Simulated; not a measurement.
Run on a (001) slab of PbTiO3 (cut from a parent of space group no. 221; 10 atoms in the cell): self-consistent single point

Method: PBE, PAW files (plane waves).

This input was run:

Input:
```yaml
crystal:
  lattice:
    - [3.885042, 0.000000, 0.000000]
    - [0.000000, 3.885042, 0.000000]
    - [0.000000, 0.000000, 17.955000]
  atoms:
    - { symbol: Ti, position: [0.500000, 0.500000, 0.334169] }
    - { symbol: Ti, position: [0.500000, 0.500000, 0.555277] }
    - { symbol: Pb, position: [0.000000, 0.000000, 0.444723] }
    - { symbol: Pb, position: [0.000000, 0.000000, 0.665831] }
    - { symbol: O, position: [0.500000, 0.000000, 0.334169] }
    - { symbol: O, position: [0.000000, 0.500000, 0.334169] }
    - { symbol: O, position: [0.500000, 0.500000, 0.444723] }
    - { symbol: O, position: [0.500000, 0.000000, 0.555277] }
    - { symbol: O, position: [0.000000, 0.500000, 0.555277] }
    - { symbol: O, position: [0.500000, 0.500000, 0.665831] }
basis:
  ecutwfc: 420.0
kpoints:
  mp_grid: { grid: [5, 5, 1] }
hamiltonian:
  xc: pbe
  pseudopotentials: { paw: { folder: ./paw }, kind: paw }
efield:
  axis: 3
  dipole_correction: true
scf:
  occupations: { method: fermi_dirac, width: 0.1 }
output:
  forces: true
  eigenvalues: true
```

Log, with long lists cut:

```
WARN dft: RAYON_NUM_THREADS=1 ignored (pool sized by the plan → 1); use --threads N
Pseudopotentials: kind: paw
Pseudopotential: Ti, paw, valence charge 12
Pseudopotential: Pb, paw, valence charge 14
Pseudopotential: O, paw, valence charge 6
Crystal: 10 atoms, lattice volume = 271.005 Å³
Basis set: ecut = 420 eV, 5349 PW (Γ), exchange–correlation on 54×54×250 points (8 copies of the dense FFT grid, shifted against one another)
Bands: 54, of which v1, the nominal top of the filled ones, is band 44 counted from 1 (43 counted from 0)
Symmetry: 8 space group operations
Space group: P4mm (ITA 99), of the structure as read, at distance tolerance 6.5e-5 Å
k-points: 6 of 25
Initial density: superposition of atomic densities (neutral atoms: chi_scale 0, normalization atom)
Initial wavefunctions: pseudopotential atomic-orbital guess
Eigensolver: davidson
Functional: x = pbe(κ = 0.804, μ = 0.2195149727645171), c = pbe(β = 0.06672455060314922)
SCF iter   1: F=—  HF=-32243.634170 eV  |F-HF|=—  |Δ(HF+E_count)|=         —  Δρ=1.41e-1  dr2=6.14e1  ethr=3.10e-3  p=0.000 e·Å  D=5.39e-7 V/Å  ΔV_dip=-0.00 eV  dr2_dipole=2.44e-2  V_vac-E_F(+/−)=7.81/7.81 eV  ⟨swp⟩=6.2  Hψ=1305  notcnv=0
all-band conjugate gradients solve this SCF's bands
efield: sawtooth ramp at fractional position 0.9500 (placed from the atoms, in the widest stretch of the axis that holds none …
preconditioner: auto → Resta (q_TF=auto, 2.262 Å⁻¹)
SCF iter   2: F=—  HF=-32233.662721 eV  |F-HF|=—  |Δ(HF+E_count)|=    9.97e0  Δρ=1.47e-1  dr2=7.33e1  ethr=3.10e-3  p=0.029 e·Å  D=1.93e-2 V/Å  ΔV_dip=-0.35 eV  dr2_dipole=7.89e0  V_vac-E_F(+/−)=5.40/5.75 eV  ⟨swp⟩=4.0  Hψ=984  notcnv=0  defer=14
   [... lines left out ...]
SCF iter  17: F=—  HF=-32227.911412 eV  |F-HF|=—  |Δ(HF+E_count)|=   1.39e-8  Δρ=6.39e-6  dr2=1.87e-7  ethr=3.52e-10  p=0.063 e·Å  D=4.21e-2 V/Å  ΔV_dip=-0.76 eV  dr2_dipole=5.11e-9  V_vac-E_F(+/−)=3.28/4.03 eV  ⟨swp⟩=2.0  Hψ=473  notcnv=0
SCF iter  18: F=-32227.911412 eV  HF=-32227.911412 eV  |F-HF|=4.19e-9  |Δ(HF+E_count)|=   2.19e-8  Δρ=1.92e-6  dr2=7.08e-9  ethr=1.14e-10  p=0.063 e·Å  D=4.21e-2 V/Å  ΔV_dip=-0.76 eV  dr2_dipole=1.12e-9  V_vac-E_F(+/−)=3.27/4.03 eV  ⟨swp⟩=3.7  [...]
WARN: efield: at this solve's end the planar-averaged density reaches 1.21e-5 e/Å³ inside the ramp window [0.8943, 0.1057] (bound 1e-5 e/Å³) …
SCF 1 converged in 18 iterations: F = -32227.911412 eV  dr2 = 7.08e-9
SCF converged after 18 iterations
Free energy (F): -32227.911412 eV
Harris-Foulkes:  -32227.911412 eV  (|F-HF|=4.19e-9)
Internal energy: -32227.911103 eV  (E = F + TS)
E sigma→0 (E₀):  -32227.911257 eV
Entropy (-TS):   -0.000309 eV (-0.031 meV/atom)
Fermi energy:    3.321415 eV
Dipole field:    D = 0.042049 V/Å  (p = 0.062975 e·Å, saw-weighted, corrected)
Work function:   Φ+ = withheld (plateau slope 2.7e-2 eV/Å)   Φ− = withheld (plateau slope 2.7e-2 eV/Å)
Levels:          The Fermi level and band energies are counted from a zero that moves with the ramp; work functions are not
Vacuum region:   at the solve's end the planar-averaged density reaches 1.21e-5 e/Å³ inside the ramp window [0.8943, 0.1057] (bound 1e-5 e/Å³)
--- Per-component energies (eV) ---
  E_band       = -1049.994814
  E_kinetic    = 2145.843446
  E_local      = -49791.749365  (includes V_loc(G=0)·N_el)
  E_nonlocal   = 1038.062663
  E_hartree    = 23899.716695
  E_xc         = -1077.288810
  E_vxc        = -1119.075326  (∫ρ·V_xc dr)
  E_paw        = -23831.965840  (= ΣΔE_a)
  E_vpaw       = -1122.855182  (= ΣTr[D̂ρ^β])
  E_aug_tail   = 0.004438  (compensation charges beyond the density's cutoff)
  E_efield     = 0.001324  (sawtooth field / dipole correction)
  E_vefield    = 0.336513  (∫n·V_field dr)
  E_ewald      = 15389.464346
  E_smearing   = -0.000309  (= −TS)
  E_closure    = 0.000000  (closes the sum)
  Σ components = -32227.911412   (vs F -32227.911412, Δ=0.00e0)
--- Forces (eV/Å), atoms counted from 1 ---
  atom   1  Ti    -0.00000000     0.00000000     2.24838530
  atom   2  Ti     0.00000000     0.00000000     1.43599172
  atom   3  Pb     0.00000000     0.00000000    -0.88977261
  atom   4  Pb    -0.00000000     0.00000000    -0.46227024
  atom   5  O      0.00000000     0.00000000    -0.61131672
  atom   6  O      0.00000000     0.00000000    -0.61131672
  atom   7  O     -0.00000000     0.00000000    -1.14404270
  atom   8  O      0.00000000     0.00000000     0.17371699
  atom   9  O      0.00000000     0.00000000     0.17371699
  atom  10  O     -0.00000000     0.00000000    -0.31312433
  max |Σ_I F_I| component: 3.23e-5 eV/Å
--- Band table (eV; the first three rows and the last of 6) ---
  k-point 0: bands = ["-54.5267", "-54.3928", "-30.9320", "-30.6908", "-30.6908", "-30.6874", "-30.6874", "-30.6345", "-15.6718", "-14.9434", "-14.7386", "-14.4671", "-14.2412", "-14.0122", "-13.8778", "-13.8778", "-13.7973", "-13.7444", "-13.3105", [...]
  k-point 1: bands = ["-54.5264", "-54.3925", "-30.9310", "-30.7171", "-30.7107", "-30.6897", "-30.6864", "-30.6333", "-15.5014", "-14.8347", "-14.6823", "-14.3708", "-14.1511", "-13.9474", "-13.8770", "-13.8641", "-13.7723", "-13.7603", "-13.3650", [...]
  k-point 2: bands = ["-54.5259", "-54.3919", "-30.9292", "-30.7592", "-30.7480", "-30.6879", "-30.6848", "-30.6312", "-15.2667", "-14.6980", "-14.5139", "-14.2480", "-13.9677", "-13.8757", "-13.8141", "-13.7858", "-13.7589", "-13.7145", "-13.5024", [...]
  k-point 5: bands = ["-54.5251", "-54.3910", "-30.9265", "-30.7558", "-30.7556", "-30.7451", "-30.7450", "-30.6281", "-14.8613", "-14.6034", "-14.5566", "-14.3095", "-13.8981", "-13.8417", "-13.8068", "-13.7527", "-13.7196", "-13.6753", "-13.1082", [...]
```

The run converged in 18 iterations.

The starting cell has typed, rounded lattice constants, without a prior relaxation at this level. The slab is cut from that crystal, and its faces are unrelaxed. Its lattice was rescaled in the plane by a random factor within 2.5 % of one. Spin-orbit coupling is off. Spin polarisation is off, though cut faces can carry moments; a gap of a slab can lie between surface states. Forces in this geometry exceed 1 eV/Å.
